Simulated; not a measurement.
## NbAs: alloy series

Base system: NbAs (space group I4_1md, No. 109; a = 3.474 Å, c = 11.749 Å).

The other end (x = 1) is TaAs (space group I4_1md, No. 109): 17.59 Å³/atom, gap zero.

Ta replaces a fraction x of Nb; each row is one arrangement (x, atoms in the cell, starting space group or random), fully relaxed.

Computed with PBE, PAW, 420 eV (no spin-orbit coupling).

```tsv
Ta fraction x	volume per atom (Å³/atom)
0	17.720
0.167 (P1, 12 atoms)	?
0.5 (Pmm2, 8 atoms)	17.657
0.833 (Cm, 12 atoms)	17.612
1	17.589
```

Task: Fit V(x) = (1 − x) V(0) + x V(1) − b x(1 − x) with the ends held (b = 0 is Vegard's rule) to the rows shown and predict the withheld row.

Result: Least squares on the printed values gives b = -0.01 Å³/atom, against 17.698 Å³/atom from the straight line alone (largest residual 0.000 Å³/atom); this predicts 17.699 Å³/atom, and the run gives 17.697 Å³/atom, 0.002 lower.

These are small ordered cells, not random alloys; other orderings at the same x differ. With Ta present, leaving out spin-orbit coupling can change the band edges. Stability against distortions was not tested. The final runs are not spin-polarised. The zero or small gap of TaNb5As6, NbAs, TaAs and TaNbAs2 can change with the level of theory.
